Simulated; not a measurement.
# Parameter sweep on LaSb (R3m, 2 atoms in the cell)

```yaml
crystal:
  lattice:
    - [2.34529, 1.35406, 4.01396]
    - [-2.34529, 1.35406, 4.01396]
    - [0.00000, -2.70811, 4.01396]
  atoms:
    - { symbol: La, position: [0.76240, 0.76240, 0.76240] }
    - { symbol: Sb, position: [0.23760, 0.23760, 0.23760] }
```

Base run A: PBE run with an electronic-structure code, self-consistent single point.

Its settings: basis.ecutwfc = 30.9 Ry; kpoints.mp_grid.grid = 6 6 6; hamiltonian.xc = pbe; hamiltonian.pseudopotentials = {kind: paw} (the program's default PAW files); scf.occupations.method = methfessel_paxton; scf.occupations.width = 0.0147 Ry.

The starting cell was generated: these elements placed on a structure prototype, without a prior relaxation; it need not be a known phase or ordering of this composition. The program's pressure includes its estimate of the finite-basis (Pulay) stress.

ΔF is the free energy per atom less that of run A. 

The shift 0.5 0.5 0.5 keeps the crystal's threefold symmetry, and 0 0 0.5 breaks it.

Run A gave: pressure (GPa) -2.69; largest force (eV/Å) 0.703; k-points 32.

Runs:
- B: kpoints.mp_grid.grid, kpoints.mp_grid.shift = 3 3 3, default
- C: kpoints.mp_grid.grid, kpoints.mp_grid.shift = 3 3 3, 0.5 0.5 0.5
- D: kpoints.mp_grid.grid, kpoints.mp_grid.shift = 4 4 4, default
- E: kpoints.mp_grid.grid, kpoints.mp_grid.shift = 4 4 4, 0.5 0.5 0.5
- F: kpoints.mp_grid.grid, kpoints.mp_grid.shift = 5 5 5, default
- G: kpoints.mp_grid.grid, kpoints.mp_grid.shift = 5 5 5, 0.5 0.5 0.5
- H: kpoints.mp_grid.grid, kpoints.mp_grid.shift = 6 6 6, 0.5 0.5 0.5
- I: kpoints.mp_grid.grid, kpoints.mp_grid.shift = 6 6 6, 0 0 0.5

**Question.** What does run F change against A?

**Answer.** The free energy goes up by 2.0 meV/atom, the pressure moves little (-2.69 to -2.68 GPa) and the largest force goes from 0.703 to 0.676 eV/Å.

**Question.** What does run C change against A?

**Answer.** The free energy drops by 4.5 meV/atom, the pressure stays near -2.66 GPa while the zz stress (positive for compression) goes from -4.44 to -4.96 GPa and the largest force goes from 0.703 to 0.639 eV/Å.

**Question.** What does run G change against A?

**Answer.** The free energy drops by 1.7 meV/atom, the pressure moves little (-2.69 to -2.71 GPa) and the largest force hardly changes (0.703 to 0.698 eV/Å).

| run | ΔF (meV/atom) | pressure (GPa) | largest force (eV/Å) | k-points |
|---|---|---|---|---|
| A | 0.00 | -2.69 | 0.703 | 32 |
| B | 41.3 | -2.44 | 0.329 | 6 |
| C | -4.5 | -2.66 | 0.639 | 6 |
| D | 8.5 | -2.64 | 0.603 | 13 |
| E | -2.3 | -2.71 | 0.679 | 10 |
| F | 2.0 | -2.68 | 0.676 | 19 |
| G | -1.71 | -2.71 | 0.698 | 19 |
| H | -1.50 | -2.72 | 0.707 | 28 |
| I | -0.69 | -2.70 | 0.713 | 63 |

Keys are those of the program.
